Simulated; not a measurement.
Substrate model: Cu(111), 3x3 cell, 3 layers, lowest layer fixed; cell 7.6 x 7.6 Å at 60°; about 4 Å thick over the host's atoms, 9 atoms held. The numbers are results of PBE-D3(BJ) (plane waves to 420 eV, PAW), not measurements. k mesh 4 x 4 x 1. The slab states were run without spin polarisation. No Hubbard U. Slab thickness, cell and mesh are as stated and are not converged limits. Each barrier is the saddle point's height over the relaxed start (climbing-image NEB, finished by a saddle search where needed); no vibrational corrections are included. A partial Hessian shows a single imaginary mode at the top, within the atoms moved. The ends were relaxed from one prepared geometry each.

Consider this step: the adsorbed fragment of CF2 loses a further F (ending with Cu(6)-C(a0), Cu(9)-F(a2), Cu(12)-F(a2), Cu(18)-F(a2), Cu(24)-F(a1)). It starts from the product of an earlier step (CF2 dissociates at its C-F bond, F on Cu and C on Cu (to a Cu site 2.5 Å from the first)). Bonds to break: C(a0)-F(a2). Bonds to form or keep: Cu(9)-F(a2).

Relaxed start, atoms near the reaction:

| atom | x (Å) | y (Å) | z (Å) |
|---|---|---|---|
| Cu(0) | -0.035 | 0.019 | 5.192 |
| Cu(1) | 2.525 | 1.455 | 3.092 |
| Cu(3) | 1.210 | 2.166 | 5.170 |
| Cu(4) | 3.786 | 3.641 | 3.092 |
| Cu(6) | 2.508 | 4.415 | 5.167 |
| Cu(7) | 1.265 | -0.726 | 3.019 |
| Cu(9) | 2.559 | -0.005 | 5.164 |
| Cu(10) | 5.031 | 1.465 | 3.074 |
| Cu(12) | 3.820 | 2.162 | 5.168 |
| Cu(13) | 2.516 | -2.906 | 3.060 |
| Cu(15) | 1.287 | -2.213 | 5.175 |
| Cu(16) | 3.778 | -0.721 | 3.058 |
| Cu(18) | 5.037 | 0.008 | 5.112 |
| Cu(19) | 3.793 | -5.095 | 3.085 |
| Cu(21) | 6.294 | 2.182 | 5.111 |
| Cu(22) | 5.052 | -2.915 | 3.079 |
| Cu(24) | 3.775 | -2.181 | 5.098 |
| Cu(25) | 6.313 | -0.733 | 3.084 |
| C(a0) | 1.262 | -0.715 | 6.388 |
| F(a1) | 2.520 | 2.918 | 6.626 |
| F(a2) | 1.260 | -0.725 | 7.706 |

Problem. Is there a barrier, and what are it and the reaction energy?

Solution. Barrier 1.95 eV forward and 1.18 eV back, reaction energy +0.77 eV (the top comes from a saddle search started at the highest image of an unfinished band).

Problem. How long are the bonds that change, at the top of the path?

Solution. 
| pair | start (Å) | top (Å) | end (Å) |
|---|---|---|---|
| Cu(6)-C(a0) | 3.15 | 2.04 | 1.87 |
| Cu(9)-F(a2) | 2.94 | 1.92 | 1.94 |
| Cu(12)-F(a1) | 2.10 | 2.08 | 3.31 |
| Cu(12)-F(a2) | 4.62 | 3.57 | 2.13 |
| Cu(18)-F(a2) | 4.64 | 3.45 | 2.13 |
| Cu(24)-F(a1) | 3.29 | 3.27 | 2.14 |
| C(a0)-F(a2) | 1.32 | 2.12 | 3.72 |
| Cu(9)-C(a0) | 1.92 | 2.55 | 1.87 |
